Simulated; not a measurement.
Cell of ZnO-ML on MoS2 (MoS2 trigonal-prismatic (1H); with S of the lower layer towards O/Zn of the upper; facing Zn atop S, held by symmetry; ZnO-ML a predicted or substrate-bound sheet, here free; layers strained to one cell), with its geometry taken from a PBE+D3(BJ) run:

```
CELL_PARAMETERS angstrom
      3.15398     0.00000     0.00000
     -1.57699     2.73143     0.00000
      0.00000     0.00000    24.47000
ATOMIC_POSITIONS crystal
  S  0.66667 0.33333 0.37363
  Mo 0.33333 0.66667 0.43771
  S  0.66667 0.33333 0.50156
  Zn 0.66667 0.33333 0.62163
  O  0.00000 0.00000 0.62453
```

All values below come from r2SCAN (plane waves to 500 eV, PAW). No spin–orbit coupling; the runs are not spin-polarised. Its k-point mesh 12×12×1, Fermi–Dirac width 0.01 eV. A dipole correction is on.

Question: Give the plane-averaged electrostatic potential energy of an electron along the normal (the smooth PAW potential), about its mean over the cell, from 5 Å under the lowest atom to 5 Å over the highest.

Answer: 
```
z (Å) | V (eV)
    4.214 | ############################# 3.60
    4.350 | ############################# 3.60
    4.486 | ############################# 3.60
    4.622 | ############################# 3.60
    4.758 | ############################# 3.60
    4.894 | ############################# 3.60
    5.030 | ############################# 3.60
    5.166 | ############################# 3.60
    5.302 | ############################# 3.60
    5.438 | ############################# 3.60
    5.574 | ############################# 3.60
    5.710 | ############################# 3.60
    5.846 | ############################# 3.60
    5.982 | ############################# 3.59
    6.118 | ############################# 3.59
    6.253 | ############################# 3.59
    6.389 | ############################# 3.59
    6.525 | ############################# 3.58
    6.661 | ############################# 3.58
    6.797 | ############################# 3.57
    6.933 | ############################# 3.55
    7.069 | ############################# 3.53
    7.205 | ############################# 3.49
    7.341 | ############################# 3.43
    7.477 | ############################# 3.34
    7.613 | ############################# 3.20
    7.749 | ############################# 2.98
    7.885 | ############################ 2.64
    8.021 | ############################ 2.11
    8.157 | ########################### 1.29
    8.293 | ######################### -0.01
    8.429 | ####################### -2.04
    8.565 | #################### -4.57
    8.700 | ################# -6.94
    8.836 | ############### -8.63
    8.972 | ############## -9.62
    9.108 | ############# -10.15
    9.244 | ############# -10.36
    9.380 | ############# -10.30
    9.516 | ############# -9.89
    9.652 | ############## -9.15
    9.788 | ############### -8.61
    9.924 | ############## -9.14
   10.060 | ############ -11.10
   10.196 | ######### -13.96
   10.332 | ##### -16.92
   10.468 | ## -19.37
   10.604 |  -20.89
   10.740 |  -21.25
   10.876 | # -20.39
   11.011 | ### -18.45
   11.147 | ####### -15.74
   11.283 | ########## -12.75
   11.419 | ############# -10.20
   11.555 | ############### -8.86
   11.691 | ############### -8.89
   11.827 | ############## -9.60
   11.963 | ############# -10.19
   12.099 | ############# -10.40
   12.235 | ############# -10.32
   12.371 | ############# -9.97
   12.507 | ############## -9.26
   12.643 | ################ -7.96
   12.779 | ################## -5.92
   12.915 | ##################### -3.38
   13.051 | ######################## -1.01
   13.187 | ########################## 0.66
   13.323 | ########################### 1.68
   13.459 | ############################ 2.31
   13.594 | ############################ 2.66
   13.730 | ############################ 2.80
   13.866 | ############################ 2.76
   14.002 | ############################ 2.55
   14.138 | ############################ 2.15
   14.274 | ########################### 1.36
   14.410 | ######################### -0.21
   14.546 | ###################### -2.39
   14.682 | ################### -5.47
   14.818 | ############## -9.02
   14.954 | ########### -12.12
   15.090 | ######## -14.38
   15.226 | ####### -15.38
   15.362 | ######## -14.88
   15.498 | ########## -12.93
   15.634 | ############# -9.93
   15.770 | ################## -6.33
   15.905 | ###################### -2.56
   16.041 | ######################### 0.31
   16.177 | ########################### 1.90
   16.313 | ############################ 2.74
   16.449 | ############################# 3.23
   16.585 | ############################# 3.58
   16.721 | ############################## 3.79
   16.857 | ############################## 3.94
   16.993 | ############################## 4.02
   17.129 | ############################## 4.09
   17.265 | ############################## 4.12
   17.401 | ############################## 4.15
   17.537 | ############################## 4.16
   17.673 | ############################## 4.18
   17.809 | ############################## 4.18
   17.945 | ############################## 4.19
   18.081 | ############################## 4.19
   18.217 | ############################## 4.19
   18.352 | ############################## 4.19
   18.488 | ############################## 4.19
   18.624 | ############################## 4.19
   18.760 | ############################## 4.19
   18.896 | ############################## 4.19
   19.032 | ############################## 4.20
   19.168 | ############################## 4.19
   19.304 | ############################## 4.20
   19.440 | ############################## 4.19
   19.576 | ############################## 4.20
   19.712 | ############################## 4.19
   19.848 | ############################## 4.20
   19.984 | ############################## 4.19
   20.120 | ############################## 4.20
   20.256 | ############################## 4.19
```
